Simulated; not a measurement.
A structure of Ni, three planes-slab on fcc Cu, six planes-slab (a run towards one local minimum of the spacing) (layers strained to one cell; started ferromagnetic) off equilibrium:

```xyz
9
Lattice="2.4983 0.0000 0.0000 -1.2491 2.1636 0.0000 0.0000 0.0000 34.5790" Properties=species:S:1:pos:R:3 pbc="T T T"
Cu     0.0000     1.4424     9.0000
Cu     1.2492     0.7212    11.0658
Cu     0.0000     0.0000    13.1315
Cu     0.0000     1.4424    15.1973
Cu     1.2492     0.7212    17.2630
Cu     0.0000     0.0000    19.3288
Ni     1.2492     0.7212    21.5788
Ni     0.0000     1.4424    23.5788
Ni     0.0000     0.0000    25.5788
```
Starting moments (μB, in the order of the record's atoms Cu Cu Cu Cu Cu Cu Ni Ni Ni): 0.0 0.0 0.0 0.0 0.0 0.0 0.7 0.7 0.7.

Computed with PBE+D3(BJ) (plane waves to 420 eV, PAW). Spin–orbit coupling is left out. Its k-point mesh 21×21×1, Fermi–Dirac width 0.05 eV. A dipole correction is on.

### Question
What forces act on the atoms (eV/Å, in the order given)?

### Answer
```tsv
atom	Fx	Fy	Fz
Cu1	0.000	0.000	-0.082
Cu2	0.000	0.000	0.056
Cu3	0.000	0.000	-0.018
Cu4	0.000	0.000	0.016
Cu5	0.000	0.000	0.005
Cu6	0.000	0.000	0.768
Ni7	0.000	0.000	-0.587
Ni8	0.000	0.000	-0.064
Ni9	0.000	0.000	-0.093
```
